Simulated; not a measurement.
One thermal frame of CoSi2 (fluorite type), cell Co32Si64, with the crystal as the starting point [in the run: it stayed crystalline; mean temperature 1261 K (target 1200 K); density 4.74 g/cm³, volume +5 % from the start crystal's], 1200 K, computed (plane waves, PAW) at several levels on the same positions and k-sampling (one point, (1/4, 1/4, 1/4)); no spin polarisation or spin-orbit coupling.

The frame comes from MD with PBE. The base level is PBE (cutoff 420 eV), whose static pressure on this k-sampling is -1.1 GPa. On the run's last frame a denser k-mesh moved the forces by 0.033 eV/Å rms, the static pressure by 0.01 GPa and the free energy by 3 meV/atom, which is about how far such values are converged. That check is the base level's. Differences between levels on one k-sampling err less than the absolute values. Cutoffs of the other levels: 500 eV for r2SCAN, the files' default (420 eV for most) otherwise. Volume per atom 13.43 Å³.

| level | static pressure less the base's (GPa) | rms force change from the base (eV/Å) | cost |
|---|---|---|---|
| PBE | 0 | 0 | (base) |
| r2SCAN | [?] | [?] | (not compared) |

Q: What belongs in the gaps?

A: 
- r2SCAN, static pressure less the base's (GPa): -4.4
- r2SCAN, rms force change from the base (eV/Å): 0.05

The program is a code for electronic structure.
